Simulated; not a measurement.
## Effect of biaxial strain −0.42 %, plane normal [111], relaxed out of plane on Cu

Consider Cu in the fcc (Cu type) structure (space group Fm-3m, No. 225; a = 3.630 Å; relaxed with 0.1 eV smearing). Axes: x, y, z lie along the cube axes.

Perturbation: biaxial strain −0.42 %, plane normal [111], relaxed out of plane (Cartesian); in-plane vectors clamped, the third vector and the atoms free.

Computed with PBE (PAW, no SOC). k-mesh 31×31×31 (Γ-centred); smearing 0.1 eV (Fermi–Dirac).

The volume per atom shrinks by 0.064 Å³ to 11.89 Å³ and the space group becomes R-3m (No. 166) (base: Fm-3m (No. 225)). The shortest interatomic distance decreases by 1.1 pm (256.7 pm → 255.6 pm) and the energy goes up by 0.4 meV/atom. The pressure (mean of the normal stresses, compression positive) goes from zero to 0.8 GPa and the band gap remains zero. The out-of-plane strain comes out as +0.31 %.

Final structure (turned so that z lies along the plane normal):

```yaml
crystal:
  lattice:
    - [2.55593, 0.00000, 0.00000]
    - [1.27796, 2.21350, 0.00000]
    - [1.27796, -0.73783, 2.10211]
  atoms:
    - { symbol: Cu, position: [0.00000, 0.00000, 0.00000] }
```

Cost of the whole job for the changed cell (relaxation, final SCF and bands): about 2.0 core-minutes (a rough figure).

Whether these cells are dynamically stable was not tested. The final runs are not spin-polarised.
